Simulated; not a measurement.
Base system: BaS in the rock salt structure (space group Fm-3m, No. 225; a = 6.3315 Å). Axes: x, y, z lie along the cube axes.

Computed with PBEsol (plane waves to 420 eV, PAW, no spin-orbit coupling).

Base values:

```
Quantity                            Result
---------------------  -------------------
Band gap                           2.04 eV
Valence-band top at Γ  0.00, 0.00, 0.00 eV
```

One thing is altered: compressive biaxial strain of 2.50 % in the plane normal to [111], as in epitaxy on a mismatched substrate; the out-of-plane cell vector and the atoms relax.

What happens to the ratio −ε⊥/ε∥?

The ratio −ε⊥/ε∥ amounts to 0.96.

How does this affect the band gap?

The band gap falls by 0.10 eV to 1.94 eV.

How does this affect the valence-band top at Γ?

The valence-band top at Γ (three highest levels, from the VBM) goes from 0.00, 0.00, 0.00 eV to 0.00, 0.00, -0.12 eV.

What does the calculation give for the energy relative to the base after the change?

The energy increases by 9.3 meV/atom.

No phonon test of stability was made.

The program is a quantum-chemistry and plane-wave code.
